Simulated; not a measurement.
By hand: formation energy of TaP (I4₁md) from the elements

Subject: the formation energy of TaP (I4₁md) from the elements. Reaction: P (black phosphorus) + Ta (bcc) → TaP (I4₁md). The sign is products less reactants. The value is per atom of the solid.

TaP (I4₁md), 4 atoms in the cell; this is a cell from a database of computed structures that this text hasn't matched to a measured one. Conventional cell: a = 3.308 Å, b = 3.308 Å, c = 11.266 Å, α = 90.00°, β = 90.00°, γ = 90.00°.

The program with PAW potentials; structures come from PBE+D3(BJ) relaxations, nuclei static, no net charge. The program runs with its default PAW set. Other levels take these structures. The lattices are those relaxed with PBE+D3(BJ), so at other levels the solids can be strained, which adds to the spread. A dispersion term (D3(BJ), or D4 for r2SCAN) was computed beside these levels and is taken off wherever the name lacks it. Spin-orbit coupling is left out.

Total energies of the cells in eV, at zero smearing width. They compare only within one column; the weights balance every element.

| cell | atoms | weight | PBE | RPBE |
|---|---|---|---|---|
| TaP (I4₁md) | 4 | +2 | -21379.66727 | -21411.07156 |
| P (black phosphorus) | 4 | −1 | -3022.56607 | -3035.41483 |
| Ta (bcc) | 1 | −4 | -9932.24105 | -9944.77933 |

PBE: 2 × (-21379.66727) − (-3022.56607) − 4 × (-9932.24105) = -7.804 eV; dividing by 8 atoms gives -0.98 eV/atom.

RPBE: 2 × (-21411.07156) − (-3035.41483) − 4 × (-9944.77933) = -7.611 eV; dividing by 8 atoms gives -0.95 eV/atom.

What follows from the PBE value: A formula unit of TaP has 2 atoms, so it forms with -0.9755 × 2 = -1.951 eV, or -188.2 kJ/mol at 96.485 kJ/mol per eV.
